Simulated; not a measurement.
Response to strain in SnTe

Start from SnTe in the rock salt structure (space group Fm-3m, No. 225; a = 6.370 Å). Axes: x, y, z lie along the cube axes.

Strains are applied to the cell and any free atomic positions relax.

Calculations: unnamed code, r2SCAN, PAW, cutoff 500 eV, no SOC.

Candidates:
(a) uniaxial strain ε_zz = −0.50 %
(b) uniaxial strain ε_zz = −3.00 %
(c) uniaxial strain ε_zz = −2.00 %

Notes on the quantities. energy relative to the base: free energy F.

Task: Order them by energy relative to the base, highest first.

Result: (b) uniaxial strain ε_zz = −3.00 % (+13 meV/atom), (c) uniaxial strain ε_zz = −2.00 % (+5.5 meV/atom), (a) uniaxial strain ε_zz = −0.50 % (+0.3 meV/atom)

No phonon test of stability was made. The final runs are not spin-polarised.
